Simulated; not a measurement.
The reference is Mg₃Sb₂ (space group P-3m1, No. 164; a = 4.551 Å, c = 7.181 Å).

Levels (PAW): PBEsol (420 eV, no spin-orbit coupling); r2SCAN (500 eV, scalar-relativistic without spin-orbit coupling); HSE06 (420 eV, no spin-orbit coupling).

At the geometry relaxed with PBEsol, these levels gave the following band gaps, in shuffled order: (a) 0.55 eV, (b) 0.61 eV, (c) 0.15 eV.

Match each gap to its level.

(a) r2SCAN; (b) HSE06; (c) PBEsol.

Single points use the geometry relaxed with PBEsol. The hybrid gap comes from the SCF mesh plus the semilocal run's edge points and a few special points and is an upper bound. Spin-orbit coupling, missing from the scalar runs, can matter with Sb. No phonon test of stability was made. The zero or small gap of Mg3Sb2 can change with the level of theory.
